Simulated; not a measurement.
Take a 16-atom supercell of P in the black-P type structure (space group Cmce, No. 64; layered, stacked along the Cartesian y axis) at its relaxed geometry as the base.

```
P
1.0
    1.65109    -5.34545    -4.46660
    4.95327     5.34545     0.00000
    1.65109    -5.34545     4.46660
P
16
Direct
  0.75815   0.29955   0.34321
  0.25815   0.29955   0.84321
  0.00815   0.79955   0.59321
  0.50815   0.79955   0.09321
  0.99185   0.20045   0.40679
  0.49185   0.20045   0.90679
  0.24185   0.70045   0.65679
  0.74185   0.70045   0.15679
  0.96821   0.04955   0.88315
  0.46821   0.04955   0.38315
  0.21821   0.54955   0.13315
  0.71821   0.54955   0.63315
  0.78179   0.45045   0.86685
  0.28179   0.45045   0.36685
  0.03179   0.95045   0.11685
  0.53179   0.95045   0.61685
```

Calculations: DFT with r2SCAN+rVV10, PAW potentials and a 500 eV plane-wave cutoff, spin-orbit coupling left out, earlier PAW set.

Before the change:

| Item | Result |
|---|---|
| Pressure | 0.0 GPa |

It is then changed as follows: one P atom is replaced by Os, atoms relaxed at fixed cell, starting from a slightly rattled geometry.

Tabulated Pauling electronegativity and covalent radius: P 2.19, 1.07 Å; Os 2.20, 1.44 Å.

Question: What does the calculation give for the pressure after the change?

Answer: The pressure goes from zero to -2.1 GPa.

Question: Predict the new largest displacement of a host atom from its site in the perfect cell.

Answer: The largest displacement of a host atom from its site in the perfect cell amounts to 0.38 Å.

Question: What happens to the shift of the substituted atom off its lattice site?

Answer: The shift of the substituted atom off its lattice site comes out as 0.58 Å.

In so small a cell the defect repeats every few ångströms: this is an ordered compound, not a dilute defect. A case with no gap was solved on a k-mesh chosen for an insulator, which is coarse for it. All final runs are without spin polarisation. Gaps under 0.05 eV, about the width of the smearing, are given as zero. The defect cell is not spin-polarised.
